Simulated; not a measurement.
A structure of (Ga,Al)2O3 alloy cell Al7GaO12 (beta-gallia start) off equilibrium:

```xyz
40
Lattice="0.0000 -5.9122 0.0000 11.6329 0.0000 -2.8940 -0.0008 0.0000 5.6969" Properties=species:S:1:pos:R:3 pbc="T T T"
Ga     1.0718     0.0167     4.2793
Al     1.0923    -2.9691     4.2739
Al     6.8408    -1.4775     2.8261
Al     6.8613    -4.4343     2.8177
Al    10.6046     0.0119    -1.4503
Al    10.5971    -2.9690    -1.4504
Al     4.7672    -1.4791    -0.0253
Al     4.7671    -4.4333    -0.0283
Al     7.6300     0.0034    -0.1102
Al     7.6290    -2.9593    -0.1163
Al     1.8537    -1.4871     1.3577
Al     1.8657    -4.4260     1.3609
Al     4.0016     0.0005     2.8978
Al     4.0005    -2.9569     2.8978
Ga     9.7755    -1.4832     1.5080
Al     9.7677    -4.4297     1.4370
O      1.9229     0.0016     0.2006
O      1.8738    -2.9592     0.1660
O      7.6566    -1.4745    -1.2970
O      7.6242    -4.4381    -1.2856
O      9.7675     0.0596     2.6806
O      9.7340    -3.0169     2.6941
O      3.9693    -1.4787     4.0846
O      3.9585    -4.4337     4.0871
O      2.0656     0.0007     2.6839
O      2.0414    -2.9584     2.7277
O      7.7676    -1.4753     1.2600
O      7.8134    -4.4372     1.2764
O      9.5921     0.0485     0.0526
O      9.5765    -3.0049     0.0473
O      3.8141    -1.4907     1.5215
O      3.8184    -4.4215     1.5221
O      5.7454     0.0002     0.0261
O      5.7496    -2.9563     0.0222
O     11.5809    -1.4796    -1.4299
O     11.6132    -4.4336    -1.4116
O      5.8667     0.0043     2.7674
O      5.8702    -2.9602     2.7713
O      0.0742    -1.5296     4.2052
O      0.0216    -4.3779     4.2104
```

Method: PBE (plane waves to 420 eV, PAW). Spin–orbit coupling is left out. Its k-point mesh 4×2×4, Fermi–Dirac width 0.01 eV.

### Question
What forces act on the atoms (eV/Å, in the order given), and what is the pressure?

### Answer
```
atom      Fx      Fy      Fz
----  ------  ------  ------
Ga1   -0.072  -0.069  -0.054
Al2   -0.153   0.071   0.042
Al3   -0.120  -0.004   0.005
Al4   -0.152   0.001   0.022
Al5    0.079   0.037  -0.031
Al6    0.124  -0.037  -0.043
Al7    0.045   0.004  -0.011
Al8    0.070  -0.002  -0.021
Al9   -0.021   0.020  -0.038
Al10  -0.017  -0.023  -0.038
Al11   0.040  -0.023  -0.051
Al12   0.007   0.018  -0.049
Al13  -0.028  -0.003   0.010
Al14  -0.024   0.005  -0.012
Ga15   0.028  -0.003  -0.135
Al16   0.007   0.006   0.060
O17    0.078  -0.001   0.083
O18    0.091   0.000  -0.034
O19    0.075  -0.003  -0.021
O20    0.102   0.007  -0.035
O21   -0.023  -0.003   0.033
O22   -0.040   0.010   0.035
O23   -0.067   0.006   0.014
O24   -0.061  -0.007   0.015
O25   -0.003  -0.001   0.028
O26   -0.023  -0.002   0.074
O27    0.095   0.003   0.100
O28    0.033  -0.009   0.061
O29    0.023  -0.038  -0.035
O30    0.026   0.045  -0.018
O31   -0.030   0.008  -0.033
O32   -0.030  -0.012  -0.041
O33   -0.112  -0.019   0.041
O34   -0.107   0.016   0.042
O35   -0.171   0.023   0.076
O36   -0.153  -0.026   0.068
O37    0.161  -0.013  -0.041
O38    0.163   0.013  -0.049
O39    0.075  -0.045  -0.009
O40    0.086   0.051  -0.012
```

Pressure: 0.33 GPa.
